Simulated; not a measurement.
S on the N site (broken-bond start) in wurtzite AlN: one set of geometries, relaxed with PBE, evaluated (PAW, plane waves to 420 eV, 500 eV under r2SCAN) with PBE, r2SCAN.

Details: 96-site cell; 2×2×2 shifted k-points; start: the N site; started 0.95 Å off site, one bond broken; energies good to tenths of an eV; flagged in the runs: a host whose relaxation on this sampling wasn't shown to rest, a strain field that reaches the edge of the cell.

```tsv
quantity	PBE	r2SCAN
host gap (eV)	4.03	4.67
ε(+1/0) above the VBM (eV)	not bound	not settled
neutral formation energy against N2 molecule in a box, S8 molecule in a box (eV)	4.39	4.37
carrier at charge 0	electron in a host band	not settled
```

PBE narrows the gap by 0.64 eV against r2SCAN, the highest level run.

"Not bound" means that the carrier spreads over host band states in this cell; a shallow level, bound over tens of ångströms, can't be resolved here.

The program is a quantum-chemistry and plane-wave code.
